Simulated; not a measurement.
A structure of (Ru,Os) alloy cell OsRu3 (hexagonal close-packed start) off equilibrium:

```xyz
32
Lattice="1.3706 -7.1226 -4.3207 -1.3706 7.1222 -4.3201 6.8535 2.3744 4.3205" Properties=species:S:1:pos:R:3 pbc="T T T"
Ru     1.3728    -0.7875    -3.2367
Ru     0.0057     1.5872    -3.2440
Os     1.3587    -5.5294    -3.2383
Os     2.7504     6.3231    -3.2442
Os     2.7382     1.5896    -3.2525
Ru     2.7341     1.5766     1.0927
Ru     1.3713     3.9542    -3.2430
Ru     2.7400    -3.1715    -3.2350
Ru     0.0033     6.3407    -3.2419
Ru     6.8472    -0.7972     1.0838
Ru     5.4811     1.5825     1.0886
Ru     4.1151     3.9596    -3.2431
Ru     4.1138     3.9555     1.0847
Ru     4.1111    -0.7899    -3.2394
Ru     5.4804     6.3313     1.0755
Ru     5.4849     1.5851    -3.2463
Os     2.7367    -1.5894    -1.0747
Ru     1.3670     0.7865    -1.0796
Os     1.3582     0.7836    -5.3985
Ru     4.1129     5.5434    -1.0820
Ru     4.1098     0.7854    -1.0809
Os     4.1177     0.7860    -5.4012
Ru     2.7390     3.1668    -1.0841
Os     4.1180    -3.9461    -1.0835
Ru     2.7401    -1.5683    -5.4052
Ru     0.0101     3.1707    -5.4006
Os     6.8639     0.7885     3.2396
Ru     5.4860     3.1602    -1.0832
Ru     6.8465    -3.9711    -1.0766
Ru     5.4810    -1.5861    -1.0784
Ru     1.3753    -3.9562    -5.3960
Ru     6.8548     0.7982    -1.0795
```

The numbers are results of PBE (plane waves to 420 eV, PAW), not measurements. Scalar-relativistic, without spin–orbit coupling; the runs are not spin-polarised. Its k-point mesh 5×5×5, Fermi–Dirac width 0.05 eV.

What forces act on the atoms (eV/Å, in the order given), and what is the pressure?


```json
[
 {"atom": "Ru1", "Fx": "-0.051", "Fy": "-0.091", "Fz": "0.034"},
 {"atom": "Ru2", "Fx": "-0.162", "Fy": "-0.014", "Fz": "0.030"},
 {"atom": "Os3", "Fx": "0.107", "Fy": "-0.121", "Fz": "-0.025"},
 {"atom": "Os4", "Fx": "-0.138", "Fy": "0.088", "Fz": "0.011"},
 {"atom": "Os5", "Fx": "0.013", "Fy": "-0.049", "Fz": "0.085"},
 {"atom": "Ru6", "Fx": "0.026", "Fy": "0.123", "Fz": "-0.053"},
 {"atom": "Ru7", "Fx": "0.015", "Fy": "0.019", "Fz": "0.082"},
 {"atom": "Ru8", "Fx": "0.108", "Fy": "0.109", "Fz": "-0.109"},
 {"atom": "Ru9", "Fx": "-0.104", "Fy": "-0.105", "Fz": "-0.041"},
 {"atom": "Ru10", "Fx": "0.084", "Fy": "0.069", "Fz": "-0.088"},
 {"atom": "Ru11", "Fx": "0.086", "Fy": "-0.022", "Fz": "-0.058"},
 {"atom": "Ru12", "Fx": "0.006", "Fy": "-0.005", "Fz": "0.091"},
 {"atom": "Ru13", "Fx": "0.031", "Fy": "0.024", "Fz": "-0.135"},
 {"atom": "Ru14", "Fx": "-0.024", "Fy": "-0.046", "Fz": "0.020"},
 {"atom": "Ru15", "Fx": "0.054", "Fy": "-0.028", "Fz": "0.125"},
 {"atom": "Ru16", "Fx": "0.033", "Fy": "-0.110", "Fz": "0.033"},
 {"atom": "Os17", "Fx": "0.130", "Fy": "0.050", "Fz": "-0.027"},
 {"atom": "Ru18", "Fx": "0.009", "Fy": "0.133", "Fz": "-0.004"},
 {"atom": "Os19", "Fx": "0.054", "Fy": "0.127", "Fz": "-0.027"},
 {"atom": "Ru20", "Fx": "-0.076", "Fy": "-0.069", "Fz": "0.067"},
 {"atom": "Ru21", "Fx": "0.034", "Fy": "0.105", "Fz": "-0.007"},
 {"atom": "Os22", "Fx": "-0.010", "Fy": "-0.026", "Fz": "0.009"},
 {"atom": "Ru23", "Fx": "0.090", "Fy": "-0.015", "Fz": "0.037"},
 {"atom": "Os24", "Fx": "-0.011", "Fy": "-0.056", "Fz": "0.027"},
 {"atom": "Ru25", "Fx": "0.035", "Fy": "-0.247", "Fz": "0.019"},
 {"atom": "Ru26", "Fx": "-0.168", "Fy": "-0.043", "Fz": "-0.017"},
 {"atom": "Os27", "Fx": "-0.139", "Fy": "-0.008", "Fz": "0.008"},
 {"atom": "Ru28", "Fx": "-0.072", "Fy": "0.036", "Fz": "0.088"},
 {"atom": "Ru29", "Fx": "0.131", "Fy": "0.202", "Fz": "-0.067"},
 {"atom": "Ru30", "Fx": "0.008", "Fy": "0.035", "Fz": "-0.076"},
 {"atom": "Ru31", "Fx": "-0.095", "Fy": "0.061", "Fz": "-0.012"},
 {"atom": "Ru32", "Fx": "-0.005", "Fy": "-0.128", "Fz": "-0.022"}
]
```

Pressure: -3.73 GPa.
